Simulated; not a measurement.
## BN, point defects

The reference is a 16-atom supercell of BN in the h-BN type structure (space group P6_3/mmc, No. 194; a = 2.506 Å, c = 6.615 Å; layered, stacked along the Cartesian z axis) at its relaxed geometry.

One neutral defect a cell, atoms relaxed at fixed cell.

Level of theory: PBE-D3(BJ) (PAW, spin-orbit coupling left out).

| case | largest displacement of a host atom from its site in the perfect cell | pressure |
|---|---|---|
| perfect supercell | – | 0.0 GPa |
| Li interstitial (started 1.99 Å from the nearest host atom) | 0.65 Å | 3.9 GPa |
| N interstitial (started 1.99 Å from the nearest host atom) | [?] | [?] |
| N vacancy, symmetric start | 0.03 Å | -5.2 GPa |

Problem. Some entries are withheld; estimate them.

Solution. 
- N interstitial (started 1.99 Å from the nearest host atom), largest displacement of a host atom from its site in the perfect cell: 0.29 Å
- N interstitial (started 1.99 Å from the nearest host atom), pressure: 4.9 GPa

The magnetic state is the one reached from the starting moments; the real material's order can differ, and small cells can't hold many antiferromagnetic ones. In so small a cell the defect repeats every few ångströms: this is an ordered compound, not a dilute defect. The mesh was chosen for an insulator and is coarse for the gapless case. Defects with a symmetric start kept the site's symmetry and may sit on a saddle; the others started slightly shaken. With the Li interstitial a whole BN layer slid against its starting position, so the displacement in that row is mostly this shift and not a local distortion around Li. Seeded moments were not kept for Li interstitial (started 1.99 Å from the nearest host atom). The D3 term's C6 switches between coordination references near this geometry, which can add small steps to energies.
